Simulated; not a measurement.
rock salt PbTe, (001) cell, strained to PbTe -2.0% (held in plane at the lattice of PbTe strained by -2 %): strain -2.00 and -2.00 % in plane, +0.22 % along the normal after relaxing.

```xyz
4
Lattice="4.5524 0.0000 0.0000 0.0000 4.5524 0.0000 0.0000 0.0000 6.5838" Properties=species:S:1:pos:R:3 pbc="T T T"
Pb     0.0000     0.0000     0.0000
Te     2.2762     2.2762     0.0000
Pb     2.2762     2.2762     3.2919
Te     0.0000     0.0000     3.2919
```

Values marked by level come from PBE (plane waves to 420 eV, PAW); PBE with spin-orbit coupling (plane waves to 420 eV, PAW); HSE06 (plane waves to 420 eV, PAW); HSE06 with spin-orbit coupling (plane waves to 420 eV, PAW). Geometries and values that name no level are of the first. Values not marked SOC have no spin–orbit coupling. Its k-point mesh 7×7×5, Fermi–Dirac width 0.01 eV. HSE06 ran on meshes of its own (5×5×3, 4×4×3); its edges and gaps are taken over the mesh and over extra points off it, mostly where PBE has its edges.

All levels ran on one geometry.

```
level       mesh  gap (eV)  valence edge over the mean potential (eV)  conduction edge (eV)
---------  -----  --------  -----------------------------------------  --------------------
PBE        7×7×5      0.73                                       2.04                  2.77
HSE06      5×5×3      1.11                                       1.79                  2.90
PBE+SOC    7×7×5      0.08                                          –                     –
HSE06+SOC  4×4×3      0.16                                       1.88                  2.04
```
